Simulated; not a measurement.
Computed with PBE with D3(BJ) dispersion (plane waves to 420 eV, PAW).

Host crystal: alpha cristobalite, with a band gap (PBE, scalar-relativistic without spin-orbit coupling).

Plane-averaged electrostatic potential energy along the normal, in eV from the highest filled level, for H2S on the (101) surface of alpha cristobalite (a metastable polymorph) (every outer O closed by H; a constructed slab, bottom: O), one in a cell of 44 Å², started at the site 'top O':

(z (Å), V (eV)): (5.51, 6.80); (5.80, 6.80); (6.09, 6.80); (6.38, 6.80); (6.67, 6.80); (6.96, 6.80); (7.25, 6.80); (7.54, 6.80); (7.83, 6.80); (8.12, 6.80); (8.41, 6.80); (8.70, 6.78); (8.99, 6.75); (9.28, 6.64); (9.57, 6.27); (9.86, 5.30); (10.15, 3.84); (10.44, 2.85); (10.73, 3.29); (11.02, 3.59); (11.31, 0.89); (11.60, -2.83); (11.89, -5.40); (12.18, -6.04); (12.47, -5.16); (12.76, -4.18); (13.05, -2.23); (13.34, 0.04); (13.63, 1.96); (13.92, 3.26); (14.21, 4.36); (14.50, 4.59); (14.79, 4.16); (15.08, 3.04); (15.37, 1.78); (15.66, -0.37); (15.95, -3.50); (16.24, -5.26); (16.53, -5.66); (16.82, -5.76); (17.11, -4.53); (17.40, -1.91); (17.69, 1.90); (17.98, 3.60); (18.27, 2.96); (18.56, 2.89); (18.85, 4.07); (19.14, 5.34); (19.43, 5.71); (19.72, 5.13); (20.01, 4.17); (20.30, 3.81); (20.59, 4.07); (20.88, 4.46); (21.17, 5.39); (21.46, 6.32); (21.75, 6.72); (22.04, 6.88); (22.33, 6.95); (22.62, 6.98); (22.91, 6.99); (23.20, 6.99); (23.49, 7.00); (23.78, 7.00); (24.07, 7.00); (24.36, 7.00); (24.65, 7.00); (24.94, 7.00)

Model: 33-atom slab, 9.2 Å thick at the start with caps and adatoms under the adsorbate (thin: gaps and levels are the slab's own), 4x3x1 mesh, Fermi-Dirac 0.01 eV, dipole correction, 15 atoms held, the rest relaxed; no symmetry held; no spin, no spin-orbit, no U. At the end no host atom lies within bonding distance. In D3-corrected PBE it is, or lies within 0.03 eV of, the lowest of the starts that converged.

The vacuum level lies 7.00 eV above the highest filled level over the top face and 6.80 eV above it under the bottom face.
